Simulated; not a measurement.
An input (PBEsol (PAW; 420 eV plane waves; no spin-orbit coupling)):

Input:
```yaml
crystal:
  lattice:
    - [0, 2.2445309906, 2.2445309906]
    - [2.2445309906, 0, 2.2445309906]
    - [2.2445309906, 2.2445309906, 0]
  atoms:
    - { symbol: Hf, position: [0, 0, 0] }
    - { symbol: C, position: [0.5, 0.5, 0.5] }
basis: { ecutwfc: 420, ecutrho_ratio: 4, xc_grid: 2, fft_grid_basis: typed }
kpoints: { mp_grid: { grid: [17, 17, 17] } }
hamiltonian:
  xc: pbesol
  dispersion: none
  pseudopotentials: { kind: paw }
scf: { occupations: { method: fermi_dirac, width: 0.05 } }
relax: { f_tol: 0.01, max_steps: 60, cell: { stress_tol: 0.02, p_target: 30 } }
output: { forces: true, stress: true }
checkpoint: { write: state.ck, write_every: 1000 }
```

### Question
Which symmetry and how many k-points will the program report, and about how many plane waves at Γ?

### Answer
Space group Fm-3m (ITA 225) with 48 operations, k-points 165 of 4913, and 459 plane waves at Γ.

The relaxation reaches its target pressure of 30 GPa (compression positive).

Load acts through the strain it causes; cell and atoms are relaxed under it. No phonon test of stability was made. Competing high-pressure phases were not computed. The final runs are not spin-polarised. The cell was made from HfC in the rock salt structure (space group Fm-3m, No. 225) by this change: pressure 30 GPa.
